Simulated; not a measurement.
**Step by step: formation energy of MgSe (wurtzite, P6₃mc) from the elements**

Consider the formation energy of MgSe (wurtzite, P6₃mc) from the elements. Reaction: Se (P3₁21) + Mg (hcp) → MgSe (wurtzite). The sign is products less reactants. The value is per atom of the solid.

MgSe (wurtzite, P6₃mc), 4 atoms in the cell, strained: lattice held at the given values; this is a cell whose start was taken from, or built on, an entry of a structure database, and that this text hasn't matched to a measured one. Conventional cell: a = b = 4.2215 Å, c = 6.8167 Å, α = β = 90.00°, γ = 120.00°.

Method: PAW, neutral cells at 0 K with nuclei at rest, on structures from PBE+D3(BJ). The program runs with its PAW set soft_1. Other levels take these structures. The lattices are those relaxed with PBE+D3(BJ) or held as stated, so at other levels the solids can be strained, which adds to the spread. A dispersion term (D3(BJ), or D4 for r2SCAN) was computed beside these levels and is taken off wherever the name lacks it. Space groups of crystals are read within 0.01 Å.

Total energies of the cells in eV, at zero smearing width. They compare only within one column; the weights balance every element.

```tsv
cell	atoms	weight	r2SCAN	RPBE
MgSe (wurtzite)	4	+3/2	-14814.97399	-14808.54517
Se (P3₁21)	3	−1	-16434.29075	-16425.15702
Mg (hcp)	2	−3/2	-3852.80214	-3853.20432
```

r2SCAN: 3/2 × (-14814.97399) − (-16434.29075) − 3/2 × (-3852.80214) = -8.967 eV; dividing by 6 atoms gives -1.49 eV/atom.

RPBE: 3/2 × (-14808.54517) − (-16425.15702) − 3/2 × (-3853.20432) = -7.854 eV; dividing by 6 atoms gives -1.31 eV/atom.

What follows from the r2SCAN value: A formula unit of MgSe has 2 atoms, so it forms with -1.4945 × 2 = -2.989 eV, or -288.4 kJ/mol at 96.485 kJ/mol per eV.
